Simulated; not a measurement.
The parent structure is TeO2 in the fluorite structure (space group Fm-3m, No. 225; a hypothetical phase, not in the database extracts checked).

```
TeO2
1.0
    0.00000     2.69264     2.69264
    2.69264     0.00000     2.69264
    2.69264     2.69264     0.00000
Te O
1 2
Direct
  0.00000   0.00000   0.00000
  0.25000   0.25000   0.25000
  0.75000   0.75000   0.75000
```

Computed with PBE (PAW, no spin-orbit coupling), earlier PAW set.

For the base:

| Item | Result |
|---|---|
| Valley order | a point along ⟨100⟩, about 0.7 Å⁻¹ from Γ 0.82 eV; a point along ⟨110⟩, about 0.2 Å⁻¹ from Γ 1.83 eV |
| Lattice parameter a | 10.177 bohr |

Modification: cell and atoms relaxed at a pressure of 30 GPa.

How does this affect the valley order?

The valley order (the lowest conduction-band minima on the path, energy above the VBM, named in the base's zone; the ⟨110⟩ point is a minimum only along its own line, not a separate valley, since the band falls from Γ towards the ⟨100⟩ minimum) becomes a point along ⟨100⟩, about 0.6 Å⁻¹ from Γ 0.71 eV; a point along ⟨110⟩, about 0.1 Å⁻¹ from Γ 1.60 eV (base: a point along ⟨100⟩, about 0.7 Å⁻¹ from Γ 0.82 eV; a point along ⟨110⟩, about 0.2 Å⁻¹ from Γ 1.83 eV).

Estimate the effect on the lattice parameter a.

The lattice parameter a drops by 0.455 bohr, from 10.177 bohr to 9.722 bohr.

Spin-orbit coupling, missing from the scalar runs, can matter with Te. The levels and masses belong to the bands next to the band gap. Load acts through the strain it causes; cell and atoms are relaxed under it. Stability against distortions was not tested. Competing high-pressure phases were not computed.
